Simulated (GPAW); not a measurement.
# Input and output of a self-consistent single point for a sheet of PtS2 (3 atoms in the cell) (GPAW)

Level of theory: PBE, GPAW PAW datasets PBE (gpaw-data 1.0.1) (plane waves; GPAW 25.7.0).

This input was run:

```python
from ase import Atoms
from ase.units import GPa
from gpaw import GPAW

atoms = Atoms(['Pt', 'S', 'S'],
              cell=[[3.434741, 0.000000, 0.000000],
                    [-1.717371, 2.974573, 0.000000],
                    [0.000000, 0.000000, 16.792624]],
              scaled_positions=[[0.014412, 0.001115, 0.504428],
                                [0.379593, 0.690093, 0.580329],
                                [0.605995, 0.308792, 0.415242]],
              pbc=True)

calc = GPAW(mode={'name': 'pw', 'ecut': 550},
            xc='PBE',
            kpts=(7, 7, 1),
            occupations={'name': 'methfessel-paxton', 'width': 0.272, 'order': 1},
            nbands=-9,
            symmetry={'symmorphic': False, 'tolerance': 0.0005},
            maxiter=100,
            txt='-')

atoms.calc = calc

energy = atoms.get_potential_energy()
print('Energy (eV):', round(energy, 6))
forces = atoms.get_forces()
print('Forces (eV/Ang):')
print(forces.round(5))
stress = atoms.get_stress()
print('Stress (GPa, Voigt):', (stress / GPa).round(4))
```

Log, with long lists cut:

```
Input parameters:
  kpts: [7 7 1]
  maxiter: 100
  mode: {ecut: 550,
         name: pw}
  nbands: -9
  occupations: {name: methfessel-paxton,
                order: 1,
                width: 0.272}
  symmetry: {symmorphic: False,
             tolerance: 0.0005}
  xc: PBE

species:
  Pt:
    name: Platinum
    Z: 78.0
    valence: 16
    core: 62
    charge: 0.0
    file: Pt.PBE.gz

    # Using partial waves for Pt as LCAO basis

  S:
    name: Sulfur
    Z: 16.0
    valence: 6
    core: 10
    charge: 0.0
    file: S.PBE.gz

    # Using partial waves for S as LCAO basis

Reference energy: -522090.602563  # eV

Spin-paired calculation

Convergence criteria:
 Maximum [total energy] change in last 3 cyles: 0.0005 eV / valence electron
 Maximum integral of absolute [dens]ity change: 0.0001 electrons / valence electron
 Maximum integral of absolute [eigenst]ate change: 4e-08 eV^2 / valence electron
 Maximum number of scf [iter]ations: 100

Symmetries present (total): 1
Symmetries with fractional translations: 0
49 k-points: 7 x 7 x 1 Monkhorst-Pack grid
25 k-points in the irreducible part of the Brillouin zone
       k-points in crystal coordinates                weights
   0:     0.00000000    0.00000000    0.00000000          1/49
   1:     0.00000000    0.14285714    0.00000000          2/49
   2:     0.00000000    0.28571429    0.00000000          2/49
   [... 7 lines left out ...]
          ...
  24:     0.42857143    0.42857143    0.00000000          2/49

Wave functions: Plane wave expansion
  Cutoff energy: 550.000 eV
  Number of coefficients (min, max): 4990, 5093
  Pulay-stress correction: 0.000000 eV/Ang^3 (de/decut=0.000000)

Occupation numbers: Methfessel-Paxton:
  width: 0.2720  # eV
  order: 1

Eigensolver

Densities:
  Coarse grid: 20*20*96 grid
  Fine grid: 40*40*192 grid
  Total Charge: 0.000000

Density mixing:
  Method: separate
  Backend: pulay
  Linear mixing parameter: 0.05
  old densities: 5
  Damping of long wavelength oscillations: 50

Hamiltonian:
  XC and Coulomb potentials evaluated on a 40*40*192 grid
  External potential:
    NoExternalPotential

XC parameters: PBE with 2 nearest neighbor stencil

Number of atoms: 3
Number of atomic orbitals: 20
Number of bands in calculation: 23
Number of valence electrons: 28
Bands to converge: occupied

Density initialized from atomic densities
  20 bands from LCAO basis set
  3 bands from random numbers

Atomic positions and initial magnetic moments

Positions:
   0 Pt     0.047587    0.003317    8.470670    ( 0.0000,  0.0000,  0.0000)
   1 S      0.118658    2.052732    9.745247    ( 0.0000,  0.0000,  0.0000)
   2 S      1.551125    0.918524    6.973003    ( 0.0000,  0.0000,  0.0000)

Unit cell:
           periodic     x           y           z      points  spacing
  1. axis:    yes    3.434741    0.000000    0.000000    20     0.1487
  2. axis:    yes   -1.717371    2.974573    0.000000    20     0.1487
  3. axis:    yes    0.000000    0.000000   16.792624    96     0.1749

  Lengths:   3.434741   3.434741  16.792624
  Angles:   90.000000  90.000000 120.000007

Effective grid spacing dv^(1/3) = 0.1647

     iter     time        total  log10-change:
                         energy   eigst   dens
iter:   1 --:--:--   -16.578852
iter:   2 --:--:--   -16.102487   -0.88  -1.23
iter:   3 --:--:--   -15.346521   -1.35  -1.30
iter:   4 --:--:--   -15.273018   -2.03  -1.44
iter:   5 --:--:--   -15.242496   -2.42  -1.53
iter:   6 --:--:--   -15.237716   -1.94  -1.58
iter:   7 --:--:--   -15.222082   -2.61  -1.89
iter:   8 --:--:--   -15.200387   -2.34  -1.91
iter:   9 --:--:--   -15.181326   -3.33  -2.05
iter:  10 --:--:--   -15.181321   -4.11  -2.87
iter:  11 --:--:--   -15.181420c  -4.45  -2.94
iter:  12 --:--:--   -15.181398c  -4.56  -3.09
iter:  13 --:--:--   -15.181404c  -4.64  -3.37
iter:  14 --:--:--   -15.181413c  -5.07  -3.59
iter:  15 --:--:--   -15.181410c  -5.51  -3.70
iter:  16 --:--:--   -15.181389c  -5.63  -3.74
iter:  17 --:--:--   -15.181391c  -6.10  -4.04c
iter:  18 --:--:--   -15.181389c  -6.50  -4.11c
iter:  19 --:--:--   -15.181392c  -6.53  -4.26c
iter:  20 --:--:--   -15.181392c  -6.99  -4.41c
iter:  21 --:--:--   -15.181392c  -7.31  -4.60c
iter:  22 --:--:--   -15.181392c  -7.53c -4.65c

Converged after 22 iterations.

Dipole moment: (-0.921599, -0.096752, 0.015160) |e|*Ang

Energy contributions relative to reference atoms: (reference = -522090.602563)

Kinetic:         +0.459435
Potential:       -3.522419
External:        +0.000000
XC:             -11.813866
Entropy (-ST):   +0.004946
Local:           -0.307839
SIC:             +0.000000
--------------------------
Free energy:    -15.179743
Extrapolated:   -15.181392

Showing only first 2 kpts
 Kpt  Band  Eigenvalues  Occupancy
  0    12     -2.16032    2.00315
  0    13     -1.80560    2.06745
  0    14      0.52860   -0.00000
  0    15      1.04030   -0.00000

  1    12     -2.11178    2.00654
  1    13     -1.90970    2.05457
  1    14     -0.29888   -0.00000
  1    15      0.77860   -0.00000

Fermi level: -1.49948

Gap: 0.924 eV
Transition (v -> c):
  (s=0, k=7, n=13, [0.14, 0.00, 0.00]) -> (s=0, k=16, n=14, [0.29, 0.29, 0.00])
Direct/indirect transitions are different
Direct gap: 1.418 eV
Transition at: (s=0, k=8, n=13, [0.14, 0.14, 0.00])
Energy (eV): -15.181392

Forces in eV/Ang:
  0 Pt   -0.74102    0.00051   -1.41379
  1 S    -0.80644   -0.68722    0.26985
  2 S     1.54676    0.68650    1.14266

Stress tensor:
    -0.016272    -0.009581     0.019507
    -0.009581    -0.005237     0.011104
     0.019507     0.011104     0.008137
Stress (GPa, Voigt): [-2.6071 -0.8391  1.3036  1.7791  3.1254 -1.5351]
```

The run converged in 22 iterations. GPAW prints stress with tension positive.

The starting cell was generated: these elements placed on a structure prototype, without a prior relaxation; it need not be a known phase or ordering of this composition. Its atoms were displaced at random. Spin-orbit coupling is off. Spin polarisation is off. Forces in this geometry exceed 1 eV/Å. The log's line on a gap gives a spacing of levels on this mesh, which the program prints for metals too.
